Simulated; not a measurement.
The reference is Ag$_{2}$O (space group Pn-3m, No. 224; a = 4.812 Å). Axes: x, y, z lie along the cube axes.

Calculations: PBE, no spin-orbit coupling.

Before the change:

The pressure comes out as 0.0 GPa.

The change: compressive biaxial strain of 2.40 % in the plane normal to [001], as in epitaxy on a mismatched substrate; the out-of-plane cell vector and the atoms relax.

Question: Predict the new energy relative to the base and pressure.

Answer: The energy increases by 0.9 meV/atom; the pressure (mean of the normal stresses, compression positive) goes from zero to 0.2 GPa.

The mesh was chosen for an insulator and is coarse for the gapless case. Whether these cells are dynamically stable was not tested. No Hubbard U is applied, and correlation can decide whether such a compound is a metal. All final runs are without spin polarisation.
